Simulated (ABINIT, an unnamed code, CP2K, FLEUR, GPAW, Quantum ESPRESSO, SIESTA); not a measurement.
**Code comparison for LiAsF6 (R-3, 8 atoms in the cell)**

Self-consistent single point.

```xyz
8
Lattice="2.4744 1.4286 4.3794 -2.4744 1.4286 4.3794 0.0000 -2.8572 4.3794" Properties=species:S:1:pos:R:3 pbc="T T T"
Li     0.0000     0.0000     6.5691
As     0.0000     0.0000     0.0000
F      0.5892     1.5423     7.7397
F     -0.5892    -1.5423     5.3984
F     -1.6303    -0.2609     7.7397
F      1.6303     0.2609     5.3984
F      1.0411    -1.2814     7.7397
F     -1.0411     1.2814     5.3984
```

All programs got the same cell, k-point mesh and kind of occupations (some realise fixed ones as a very narrow smearing) (in the unnamed code's words: kpoints.mp_grid.grid = 4 4 4; scf.occupations.method = fixed); potentials, basis and cutoffs are each program's usual ones.

| code | model | pressure (GPa) | largest force (eV/Å) | gap on the mesh (eV) | k-points | cutoff |
|---|---|---|---|---|---|---|
| CP2K | PBEsol, GPW, DZVP-MOLOPT-SR-GTH basis, GTH-PBE potentials (GTH_POTENTIALS) | 2.97 | 0.217 | 5.008 | 36 | grid 550 Ry |
| FLEUR | PBEsol, all-electron FLAPW (FLEUR), scalar-relativistic valence | – | 0.593 | 5.319 | 14 | Kmax 4.7 1/bohr |
| SIESTA | GGA PBEsol, numerical atomic orbitals DZP, PseudoDojo PBEsol standard norm-conserving potentials (rewritten from UPF to PSML) | 3.18 | 1.010 | 4.746 | 44 | grid 400 Ry |
| GPAW | PBEsol, GPAW PAW datasets PBEsol (made by gpaw-setup) | – | 0.145 | 5.235 | 14 | 950 eV |
| unnamed code | PBEsol, PAW files made with PBE | -2.22 | 0.459 | 5.257 | 14 | default |
| Quantum ESPRESSO | PBEsol, GBRV 1.5 ultrasoft (PBESOL) pseudopotentials | 1.24 | 0.129 | 5.175 | 14 | 40 Ry |
| ABINIT | PBEsol, norm-conserving pseudopotentials (PseudoDojo nc-sr-04 PBEsol standard) | -1.91 | 0.471 | 5.193 | 14 | 42 Ha |

A dash marks a value that a program does not give, or that is left out as unsure.

Gaps are read on the mesh.

The spread over the programs that give each value: pressure within 5.40 GPa; largest force within 0.881 eV/Å; gap on the mesh within 0.573 eV.

The starting cell comes from a database of computed structures (which also holds hypothetical and non-ambient phases and stackings), without a prior relaxation at this level. Its lattice was rescaled by a random factor within 2.5 % of one.

Problem. Why do the programs differ, and what cannot be compared?

Solution. Differences of this kind can come from the potentials, where these differ, and from what each basis and cutoff leave unconverged. The valence holds different numbers of electrons (CP2K 50, FLEUR 58, SIESTA 60, GPAW 48, the unnamed code 60, Quantum ESPRESSO 50, ABINIT 60). The zero of total energies and Fermi levels follows the potentials and each program's conventions, so they are not compared here. CP2K and SIESTA use small atom-centred bases, whose incompleteness enters pressures, forces and empty levels differently from a plane-wave cutoff. FLEUR treats all electrons, but the usual bases taken here (sphere radii, linearisation, local orbitals, empty states) were not tested for convergence, so the values are no reference for the others. The unnamed code's pressure is given at a fixed set of plane waves, as the other plane-wave codes print theirs; with its correction for the finite basis it is -1.69 GPa (the shift of 0.53 GPa shows how far the cutoff is from converged). The pressure of GPAW is left out: its cutoff lies under the one at which its stress was checked. The programs reduce the same mesh by symmetry to different extents, which changes the work and not the result. In the pressure, CP2K (by 4.88), SIESTA (by 5.09) and Quantum ESPRESSO (by 3.15) lie more than 1 GPa from the median of the plane-wave programs. In the gap, CP2K (by 0.206) and SIESTA (by 0.468) lie more than 0.12 eV from the median of the plane-wave programs.

Keys are those of the unnamed code.
